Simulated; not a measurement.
Pair distribution function (O-Ti) of PbTiO3 (tetragonal perovskite), cell Ti18Pb18O54, started from the crystal [in the run: it stayed crystalline; mean temperature 309 K (target 300 K); density 7.00 g/cm³, volume +14 % from the start crystal's; cell edges -1, -1, +17 % from the start crystal's; besides heat or pressure, so large a change may be the level's miss, or another phase or state; Γ point only, which a denser mesh shifts by -0.1 GPa in pressure and 0.02 eV/Å in forces], from MD at 309 K. Method: PBE (plane waves, PAW). Volume per atom 14.38 Å³, mean pressure -0.2 GPa.

```csv
r (Å),g(r)
1.02,0.00
1.06,0.00
1.10,0.00
1.14,0.00
1.18,0.00
1.22,0.00
1.26,0.00
1.30,0.00
1.34,0.00
1.38,0.00
1.42,0.00
1.46,0.00
1.50,0.00
1.54,0.00
1.58,0.00
1.62,0.00
1.66,0.31
1.70,3.12
1.74,7.03
1.78,4.16
1.82,1.17
1.86,1.55
1.90,4.94
1.94,8.76
1.98,10.7
2.02,9.61
2.06,6.32
2.10,3.50
2.14,1.43
2.18,0.54
2.22,0.22
2.26,0.04
2.30,0.01
2.34,0.00
2.38,0.00
2.42,0.00
2.46,0.00
2.50,0.00
2.54,0.00
2.58,0.00
2.62,0.00
2.66,0.00
2.70,0.00
2.74,0.00
2.78,0.01
2.82,0.02
2.86,0.04
2.90,0.11
2.94,0.22
2.98,0.35
3.02,0.45
3.06,0.56
3.10,0.60
3.14,0.69
3.18,0.59
3.22,0.50
3.26,0.30
3.30,0.23
3.34,0.13
3.38,0.06
3.42,0.01
3.46,0.01
3.50,0.00
3.54,0.00
3.58,0.00
3.62,0.00
3.66,0.00
3.70,0.00
3.74,0.00
3.78,0.00
3.82,0.02
3.86,0.03
3.90,0.07
3.94,0.14
3.98,0.30
4.02,0.46
4.06,0.74
4.10,1.11
4.14,1.68
4.18,2.28
4.22,3.04
4.26,3.71
4.30,4.08
4.34,4.11
4.38,3.48
4.42,2.62
4.46,1.68
4.50,1.16
4.54,0.81
4.58,0.81
```

**Question.** State where the first shell ends and the number of neighbours in it.

**Answer.** g is nil from 2.3 to 2.8 Å, so any cut there serves; 1.7 Ti round each O and 5.0 O round each Ti in the shell, from n = 4πρ∫r²g(r)dr.
